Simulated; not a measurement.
```yaml
crystal:
  lattice:
    - [4.19022, 0.00000, 0.00000]
    - [0.00000, 4.19022, 0.00000]
    - [0.00000, 0.00000, 37.97608]
  atoms:
    - { symbol: Cd, position: [0.00000, 0.00000, 0.00437] }
    - { symbol: S, position: [0.50000, 0.00000, 0.04350] }
    - { symbol: Cd, position: [0.50000, 0.50000, 0.08268] }
    - { symbol: S, position: [0.00000, 0.50000, 0.12169] }
    - { symbol: Cd, position: [0.00000, 0.00000, 0.16077] }
    - { symbol: S, position: [0.50000, 0.00000, 0.19978] }
    - { symbol: Cd, position: [0.50000, 0.50000, 0.23884] }
    - { symbol: S, position: [0.00000, 0.50000, 0.27786] }
    - { symbol: Cd, position: [0.00000, 0.00000, 0.31691] }
    - { symbol: S, position: [0.50000, 0.00000, 0.35596] }
    - { symbol: Cd, position: [0.50000, 0.50000, 0.39502] }
    - { symbol: S, position: [0.00000, 0.50000, 0.43409] }
    - { symbol: Hg, position: [0.00000, 0.00000, 0.47433] }
    - { symbol: Se, position: [0.50000, 0.00000, 0.51860] }
    - { symbol: Hg, position: [0.50000, 0.50000, 0.56273] }
    - { symbol: Se, position: [0.00000, 0.50000, 0.60707] }
    - { symbol: Hg, position: [0.00000, 0.00000, 0.65131] }
    - { symbol: Se, position: [0.50000, 0.00000, 0.69563] }
    - { symbol: Hg, position: [0.50000, 0.50000, 0.73994] }
    - { symbol: Se, position: [0.00000, 0.50000, 0.78420] }
    - { symbol: Hg, position: [0.00000, 0.00000, 0.82856] }
    - { symbol: Se, position: [0.50000, 0.00000, 0.87275] }
    - { symbol: Hg, position: [0.50000, 0.50000, 0.91706] }
    - { symbol: Se, position: [0.00000, 0.50000, 0.96117] }
```

Values marked by level come from PBE (plane waves to 420 eV, PAW); HSE06 (plane waves to 420 eV, PAW); HSE06 with spin-orbit coupling (plane waves to 420 eV, PAW). Geometries and values that name no level are of the first. Values not marked SOC have no spin–orbit coupling. Its k-point mesh 7×7×1, Fermi–Dirac width 0.01 eV. HSE06 ran on meshes of its own (4×4×1, 5×5×4, 5×5×3, 4×4×3); its edges and gaps are taken over the mesh and over extra points off it, mostly where PBE has its edges.

Problem. This cell holds two materials in layers. Name them, and give its gap and band alignment.

Solution. A (001) superlattice of 6 double layers of CdS and 6 of HgSe (both in the zinc blende type), in-plane lattice that of CdS; the cell holds Cd6S6Hg6Se6; its two interfaces are unlike, and offsets are their mean (CdS held in this type, which need not be the stable form). Offsets are the edge of HgSe less that of CdS.
| Item | Result |
|---|---|
| strain of bulk HgSe held on this lattice, in plane and along the normal | -5.34 %, then +7.44 % |
| PBE gap of the superlattice over the mesh and listed points off it | under 0.05 eV |
| HSE06 gap of the superlattice over the mesh and listed points off it | 0.16 eV |
| HSE06+SOC gap of the superlattice over the mesh and listed points off it | 0.07 eV |
| valence offset with the HSE06 line-up | +1.18 eV |
| valence offset (HSE06+SOC) | +1.20 eV |
| conduction offset (HSE06+SOC) | -0.73 eV |
| alignment (HSE06+SOC) | type I (straddling) |
